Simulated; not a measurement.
Ta₂Si (model structure, started from the Ni2In type, P6₃/mmc, No. 194, 6 atoms in the cell): properties by level of theory

```tsv
level (code)	lattice parameter a (Å)	lattice parameter c (Å)	formation enthalpy (eV/atom)
PBE	(withheld)	(withheld)	-0.206
PBEsol	4.532	5.360	(withheld)
PBE-D3(BJ)	4.528	5.361	-0.273
```

### Question
What belongs in the gaps?

### Answer

- PBE, lattice parameter a (Å): 4.577
- PBE, lattice parameter c (Å): 5.414
- PBEsol, formation enthalpy (eV/atom): -0.260

The program's density-functional and Hartree–Fock values are scalar-relativistic unless marked +SOC, with PAW data made under PBE.

Static lattice: no zero-point or thermal effects.

A model structure was made by putting elements into a prototype or built by hand; it is no filed structure, need not be a known phase, and can be a saddle point held by its symmetry.
